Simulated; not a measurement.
Alloy series in MoTe2

Take MoTe$_{2}$ in the 2H-MoS2 type structure (space group P6_3/mmc, No. 194; layered, stacked along the Cartesian z axis) as the base.

```
MoTe2
1.0
    3.54193     0.00000     0.00000
   -1.77097     3.06740     0.00000
    0.00000     0.00000    14.18201
Mo Te
2 4
Cartesian
  0.00000   2.04493  10.63651
  1.77097   1.02247   3.54550
  0.00000   2.04493   1.75109
  1.77097   1.02247   8.84209
  1.77097   1.02247  12.43092
  0.00000   2.04493   5.33991
```

The other end (x = 1) is MoS2 (space group P6_3/mmc, No. 194; layered, stacked along the Cartesian z axis): 18.08 Å³/atom, gap 1.01 eV.

S replaces a fraction x of Te; each row is one arrangement (x, atoms in the cell, starting space group or random), fully relaxed. The 12-atom cells hold four layers and are one atom wide in the plane, so S and Te each fill whole atomic planes. A layer with S on one face and Te on the other is polar.

Method: r2SCAN+rVV10 (PAW, without spin-orbit coupling), earlier PAW set.

| variant | band gap | volume per atom |
|---|---|---|
| base | 0.87 eV | 25.68 Å³ |
| x(S) = 0.125, 12 atoms, P3m1 | zero | 24.59 Å³ |
| x(S) = 0.75, 12 atoms, P-3m1 | 0.34 eV | 19.81 Å³ |
| x(S) = 0.875, 12 atoms, P3m1 | [?] | [?] |

Problem. What belongs in the blanks?

Solution. 
- x(S) = 0.875, 12 atoms, P3m1, band gap: 0.13 eV
- x(S) = 0.875, 12 atoms, P3m1, volume per atom: 18.89 Å³

Each cell is one ordered arrangement of few atoms, which overstates ordering effects compared with a random alloy. Spin-orbit coupling, missing from the scalar runs, can matter with Te. No phonon test of stability was made. All final runs are without spin polarisation. The zero or small gaps of Mo4Te7S and Mo4TeS7 belong to these stackings with a polar layer and shouldn't be read as those of a random alloy; the functional also tends to underestimate gaps.
